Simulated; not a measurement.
# N on the S site (N_S) in monolayer 1H WS2

All values below come from PBE, PAW (plane waves to 420 eV). Details: 48-site cell; 3×3×1 Γ-centred k-points; start: the S site; no spin–orbit coupling; energies good to tenths of an eV.

Neighbours after relaxation, in Å: of the N atom: W 2.02, W 2.02, W 2.02, S 2.71.

Formation energies E_f are those of the neutral cell. Chemical conditions: W-rich (Δμ(S) = -1.26 eV, Δμ(N) = -0.34 eV, bounded by WN (P6_3/mmc); only phases computed here count, gases as isolated molecules at 0 K). Reference phases: N: N2 molecule in a box, S: S8 molecule in a box.

```json
[
 {"charge": "0", "moment (μB)": "1.0", "point group": "C3v", "largest move off a lattice site (Å)": "0.64", "E_f, W-rich (eV)": "0.78"}
]
```

Point groups are those of the whole cell at tolerances of 0.03 and 0.1 Å ("near" where only the looser one holds); none is given for unsettled states.

All states together cost about 2.3 core-hours (a rough figure).
